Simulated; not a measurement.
ZnSnP2, response to strain

The parent structure is ZnSnP2 in the chalcopyrite structure (space group I-42d, No. 122; a = 5.702 Å, c = 11.436 Å). Axes: x, y, z lie along a, b, c of the conventional cell.

Strains are applied to the cell and any free atomic positions relax; under biaxial strain the out-of-plane vector relaxes too.

The values are results of PBE (PAW, without spin-orbit coupling), not measurements.

Notes on the quantities. pressure: mean of the normal stresses, compression positive.

| case | electron mass | pressure | volume per atom |
|---|---|---|---|
| base | 0.061 mₑ along c, 0.058 mₑ across (at Γ) | 0.00 GPa | 23.24 Å³ |
| biaxial strain −0.19 %, plane normal [001], relaxed out of plane | 0.063 mₑ out of plane, 0.058 mₑ in plane (at Γ) | 0.13 GPa | 23.19 Å³ |
| biaxial strain +1.60 %, plane normal [001], relaxed out of plane | 0.049 mₑ out of plane, 0.055 mₑ in plane (at Γ) | -1.04 GPa | 23.63 Å³ |
| uniaxial strain ε_xx = −1.34 % | 0.060 mₑ along x, 0.064 mₑ along y, 0.068 mₑ along z (at Γ) | 0.90 GPa | 22.93 Å³ |

The levels and masses belong to the bands next to the band gap. Effective masses come from finite differences of ±0.01 Å⁻¹. Whether these cells are dynamically stable was not tested.
